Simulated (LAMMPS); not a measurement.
Quenches with several potentials: a melt of Si (diamond structure), cooled from 2530 K to 300 K at 1e+13 K/s, at zero pressure. The cells hold 512 atoms for the MEAM potentials, 64 for SNAP and 1000 for the others. With one sample each, and so few atoms for SNAP, small differences between rows may come from cell size or chance.

Models:
- MEAM AlSiMgCuFe.meam: classical MD, pair style meam, file AlSiMgCuFe.meam (LAMMPS); Jelinek, Groh, Horstemeyer, Houze, Kim, Wagner, Moitra and Baskes, Phys Rev B, 85, 245102 (2012)
- MEAM Si_1.meam.spline: classical MD, pair style meam/spline, file Si_1.meam.spline (LAMMPS); Lenosky, Sadigh, Alonso, Bulatov, de la Rubia, Kim, Voter and Kress, Modell Simul Mater Sci Eng, 8, 825 (2000)
- MEAM Si_2.meam.spline: classical MD, pair style meam/spline, file Si_2.meam.spline (LAMMPS); Du, Lenosky, Hennig, Goedecker, Wilkins, Phys Stat Sol, 248, 2050 (2011)
- MEAM library.meam-Si: classical MD, pair style meam, file library.meam (library.meam-Si) (LAMMPS); Baskes, Phys Rev B, 46, 2727-2742 (1992)
- SNAP Si_Zuo_JPCA2020.snap: MD with a machine-learned potential, pair style snap, file Si_Zuo_JPCA2020.snap (LAMMPS); Y. Zuo, C. Chen, X, Li, Z. Deng, Y. Chen, J. Behler, G. Csányi, A. V. Shapeev, A. P. Thompson, M. A. Wood, S. P. Ong, "Performance and Cost Assessment of Machine Learning Interatomic Potentials" J. Phys. Chem. A 124, 4, 731-745 (2020)
- Si.edip: classical MD, pair style edip, file Si.edip (LAMMPS); Justo, Bazant, Kaxiras, Bulatov and Yip, Phys Rev B, 58, 2539 (1998)
- Si.sw: classical MD, pair style sw, file Si.sw (LAMMPS); Stillinger and Weber,  Phys Rev B, 31, 5262, (1985)
- Si.tersoff.mod: classical MD, pair style tersoff/mod, file Si.tersoff.mod (LAMMPS); Kumagai, Izumi, Hara and Sakai, Comp Mat Sci, 39, 457 (2007)
- Si.tersoff.modc: classical MD, pair style tersoff/mod/c, file Si.tersoff.modc (LAMMPS)
- SiCGe.tersoff-Si(D)-Ge: classical MD, pair style tersoff, file SiCGe.tersoff (SiCGe.tersoff-Si(D)-Ge) (LAMMPS); Tersoff, Phys Rev B, 39, 5566 (1989)
- SiC_1994.tersoff: classical MD, pair style tersoff, file SiC_1994.tersoff (LAMMPS); Tersoff, Phys Rev B, 49, 16349 (1994)
- SiC_Erhart-Albe.tersoff: classical MD, pair style tersoff, file SiC_Erhart-Albe.tersoff (LAMMPS); Erhart and Albe, Phys Rev B, 71, 035211 (2005)

| potential | state | density | coordination number | most common Si-Si-Si angle | energy above the crystal | rough cost (ms per atom and simulated ps) |
|---|---|---|---|---|---|---|
| Si.edip | glass | 2.30 g/cm³ (one sample) | 4.15 (counted to 2.78 Å) | at the 3° bin centred on 109.5°, after smoothing over three bins (mean of all 108°) | 0.239 eV/atom | 0.3 to 1 |
| MEAM AlSiMgCuFe.meam | glass | 2.40 g/cm³ (one sample) | 6.22 (counted to 3.14 Å) | - | 0.284 eV/atom | 3 to 10 |
| MEAM Si_1.meam.spline | glass | 3.24 g/cm³ (one sample) | 7.65 (counted to 3.10 Å) | at the 3° bin centred on 58.5°, after smoothing over three bins (mean of all 99°) | 0.141 eV/atom | 3 to 10 |
| MEAM Si_2.meam.spline | glass | 2.36 g/cm³ (one sample) | 4.06 (counted to 2.94 Å) | at the 3° bin centred on 109.5°, after smoothing over three bins (mean of all 109°) | 0.183 eV/atom | 10 to 30 |
| MEAM library.meam-Si | glass | 2.39 g/cm³ (one sample) | 5.67 (counted to 3.14 Å) | at the 3° bin centred on 103.5°, after smoothing over three bins (mean of all 102°) | 0.328 eV/atom | 1 to 3 |
| SNAP Si_Zuo_JPCA2020.snap | glass | 2.30 g/cm³ (one sample) | 4.17 (counted to 2.86 Å) | at the 3° bin centred on 106.5°, after smoothing over three bins (mean of all 108°) | 0.178 eV/atom | 100 to 300 |
| Si.sw | glass | 2.46 g/cm³ (one sample) | 4.55 (counted to 2.90 Å) | at the 3° bin centred on 106.5°, after smoothing over three bins (mean of all 106°) | 0.223 eV/atom | 1 to 3 |
| Si.tersoff.mod | glass | 2.35 g/cm³ (one sample) | 4.21 (counted to 2.90 Å) | at the 3° bin centred on 109.5°, after smoothing over three bins (mean of all 108°) | 0.222 eV/atom | 3 to 10 |
| Si.tersoff.modc | glass | 2.34 g/cm³ (one sample) | 4.13 (counted to 2.82 Å) | at the 3° bin centred on 112.5°, after smoothing over three bins (mean of all 108°) | 0.206 eV/atom | 3 to 10 |
| SiCGe.tersoff-Si(D)-Ge | glass | 2.27 g/cm³ (one sample) | 4.09 (counted to 2.82 Å) | at the 3° bin centred on 109.5°, after smoothing over three bins (mean of all 109°) | 0.256 eV/atom | 1 to 3 |
| SiC_1994.tersoff | glass | 2.27 g/cm³ (one sample) | 4.10 (counted to 2.82 Å) | at the 3° bin centred on 109.5°, after smoothing over three bins (mean of all 109°) | 0.260 eV/atom | 1 to 3 |
| SiC_Erhart-Albe.tersoff | glass | 2.28 g/cm³ (one sample) | 4.08 (counted to 2.78 Å) | at the 3° bin centred on 106.5°, after smoothing over three bins (mean of all 109°) | 0.286 eV/atom | 3 to 10 |

Costs are rough: whole-run CPU time with set-up and analysis, from shared machines, in bands a factor of about three wide.

Caution: the potential MEAM library.meam-Si is a first-neighbour MEAM set with a 4 Å cutoff, used here without a parameter file and away from the static properties it was fitted to.
